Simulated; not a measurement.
A structure of Al 3C slid on a slip plane off equilibrium:

```
CELL_PARAMETERS angstrom
      2.85772     0.00000     0.00000
     -1.42886     2.47486     0.00000
      0.00000     2.47486    20.99990
ATOMIC_POSITIONS crystal
  Al 0.00000 0.00000 0.00000
  Al 0.27778 0.55556 0.11111
  Al 0.55556 0.11111 0.22222
  Al 0.83333 0.66667 0.33333
  Al 0.11111 0.22222 0.44444
  Al 0.38889 0.77778 0.55556
  Al 0.66667 0.33333 0.66667
  Al 0.94444 0.88889 0.77778
  Al 0.22222 0.44445 0.88889
```

All values below come from PBE (plane waves to 420 eV, PAW). Scalar-relativistic, without spin–orbit coupling. Its k-point mesh 27×27×5, Fermi–Dirac width 0.1 eV.

Question: What forces act on the atoms (eV/Å, in the order given)?

Answer: 
```json
[
 {"atom": "Al1", "Fx": "0.000", "Fy": "-0.493", "Fz": "0.932"},
 {"atom": "Al2", "Fx": "0.000", "Fy": "0.038", "Fz": "0.006"},
 {"atom": "Al3", "Fx": "0.000", "Fy": "0.001", "Fz": "-0.005"},
 {"atom": "Al4", "Fx": "0.000", "Fy": "-0.004", "Fz": "0.001"},
 {"atom": "Al5", "Fx": "0.000", "Fy": "0.000", "Fz": "0.000"},
 {"atom": "Al6", "Fx": "0.000", "Fy": "0.004", "Fz": "-0.001"},
 {"atom": "Al7", "Fx": "0.000", "Fy": "-0.001", "Fz": "0.005"},
 {"atom": "Al8", "Fx": "0.000", "Fy": "-0.038", "Fz": "-0.006"},
 {"atom": "Al9", "Fx": "0.000", "Fy": "0.493", "Fz": "-0.932"}
]
```
